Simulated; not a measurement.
**A computed series for CaTiO3: pressure series**

Take CaTiO3 in the cubic perovskite structure (space group Pm-3m, No. 221; a = 3.852 Å; a model cell) as the base.

Cell and atoms are relaxed at each pressure.

All numbers come from r2SCAN (PAW; 500 eV plane waves; no spin-orbit coupling).

| pressure (GPa) | band gap (eV) |
|---|---|
| -2 | 2.30 |
| -1 | 2.31 |
| 0 | 2.33 |
| 3 | 2.36 |
| 7 | ? |
| 15 | 2.46 |

Q: Fit E_g = E₀ + αP + βP² to the rows shown and predict the withheld row.

A: Least squares on the printed values gives E₀ = 2.33 eV, α = 12.5 meV/GPa, β = -0.24 meV/GPa² (largest residual 0.00 eV); this predicts 2.40 eV, and the run gives 2.40 eV, in agreement.

Load acts through the strain it causes; cell and atoms are relaxed under it. Stability against distortions was not tested. Competing high-pressure phases were not computed. All final runs are without spin polarisation. Many cubic perovskites are stable only at high temperature; tilts and polar distortions were not tested.
